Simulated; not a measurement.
**Worked sum: surface energy of the Nb(100) slab, the mean of its two faces**

Consider the surface energy of the Nb(100) slab, the mean of its two faces. Reaction: 7 Nb (bcc) → cell A.

A: a slab of Nb (bcc, Im-3m) cut along (100), 7 atoms, square cell of 3.31 Å (11.0 Å²), symmetry P4/mmm, 9.6 Å thick under 16 Å of vacuum, in-plane vectors held at the crystal's; planes from bottom to top: Nb × 7; all atoms within 0.5 Å of the crystal's sites, so no reconstruction; spin state with PBE: run without spin.

Method: PAW, neutral cells at 0 K with nuclei at rest, on structures from PBE. The program runs with its default PAW set. Other levels take these structures. The lattices are those relaxed with PBE, so at other levels the solids can be strained, which adds to the spread. A dispersion term (D3(BJ), or D4 for r2SCAN) was computed beside these levels and is taken off wherever the name lacks it.

Total energies of the cells in eV, at zero smearing width. They compare only within one column; the weights balance every element.

| cell | atoms | weight | r2SCAN | r2SCAN+D4 |
|---|---|---|---|---|
| A: Nb(100) slab | 7 | +1 | -31941.99429 | -31942.57497 |
| Nb (bcc) | 1 | −7 | -4563.62924 | -4563.73739 |

r2SCAN: (-31941.99429) − 7 × (-4563.62924) = 3.4104 eV; dividing by 2 × 10.966 Å² and converting at 16.022 J/m² per eV/Å² gives 2.49 J/m².

r2SCAN+D4: (-31942.57497) − 7 × (-4563.73739) = 3.5868 eV; dividing by 2 × 10.966 Å² and converting at 16.022 J/m² per eV/Å² gives 2.62 J/m².
